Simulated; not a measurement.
ZrO2 (P4₂/nmc, No. 137; high-temperature phase): lattice constant a by level of theory

No measured value is used here.

### Question
Put these levels in order of the lattice constant a that they give for ZrO2 (P4₂/nmc, No. 137; high-temperature phase), smallest first: LDA, PBE0, rVV10, r²SCAN.

### Answer
LDA (3.557 Å), PBE0 (3.589 Å), r²SCAN (3.601 Å), rVV10 (3.637 Å)

Cutoffs and k meshes differ between the levels. The program's density-functional and Hartree–Fock values are scalar-relativistic unless marked +SOC, with PAW data made under PBE.
